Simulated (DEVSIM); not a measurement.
Structure: Pd/Ta2O5/p-InP capacitor, at 300 K.

| layer (left to right) | material | thickness (nm) | Na (cm⁻³) |
|---|---|---|---|
| 1 | Ta2O5 | 11.0 | - |
| 2 | InP | 7700 | 6.6e15 |

Metal gate on the left, work function 5.2 eV. Fixed charge at the semiconductor interface 2.4e11 cm⁻² (in units of +e); no interface traps.

Constants are typed, rounded textbook-type inputs, not results; the design itself was drawn at random and stands for no fabricated device. Values at 300 K; Nc and Nv go as T^1.5, mobilities as T to minus their exponent, the gap by Varshni's rule with the affinity fixed.

| parameter | Ta2O5 | InP |
|---|---|---|
| gap (eV) | 4.4 | 1.344 |
| affinity (eV) | 3.3 | 4.38 |
| permittivity | 24 | 12.5 |
| Nc (cm⁻³) | - | 5.7e17 |
| Nv (cm⁻³) | - | 1.1e19 |
| Varshni α (eV/K) | - | 0.000363 |
| Varshni β (K) | - | 162 |

DEVSIM, 1D Poisson equation in equilibrium, Boltzmann statistics, complete ionisation; no quantum confinement or tunnelling. Metal contacts follow the ideal Schottky-Mott rule: no Fermi-level pinning, no interface dipoles.

Base results: capacitance of the dielectric stack (μF/cm²) 1.93; minimum of the low-frequency capacitance (μF/cm²) 0.0255; flat-band voltage (V) -0.35; threshold voltage (band bending 2φF) (V) 0.71.

Question: What follows from this one change: interface trap density 0 → 1e+10 cm^-2 eV^-1?

Answer: capacitance of the dielectric stack little changed (1.93 μF/cm²); minimum of the low-frequency capacitance 0.0255 → 0.0271 μF/cm²; flat-band voltage little changed (-0.35 V); threshold voltage (band bending 2φF) little changed (0.71 V).

Question: What follows from this one change: Ta2O5 thickness 0.011 → 0.006 μm?

Answer: capacitance of the dielectric stack 1.93 → 3.54 μF/cm²; minimum of the low-frequency capacitance little changed (0.0257 μF/cm²); flat-band voltage little changed (-0.34 V); threshold voltage (band bending 2φF) little changed (0.71 V).

Question: What follows from this one change: substrate doping 6.6e+15 → 3.3e+15 cm^-3?

Answer: capacitance of the dielectric stack little changed (1.93 μF/cm²); minimum of the low-frequency capacitance 0.0255 → 0.0187 μF/cm²; flat-band voltage -0.35 → -0.33 V; threshold voltage (band bending 2φF) 0.71 → 0.68 V.

Question: What follows from this one change: temperature 300 → 400 K?

Answer: capacitance of the dielectric stack little changed (1.93 μF/cm²); minimum of the low-frequency capacitance 0.0255 → 0.0291 μF/cm²; flat-band voltage -0.35 → -0.24 V; threshold voltage (band bending 2φF) 0.71 → 0.65 V.

Question: What follows from this one change: gate work function 5.2 → 5.35 eV?

Answer: capacitance of the dielectric stack little changed (1.93 μF/cm²); minimum of the low-frequency capacitance little changed (0.0259 μF/cm²); flat-band voltage -0.35 → -0.20 V; threshold voltage (band bending 2φF) 0.71 → 0.86 V.
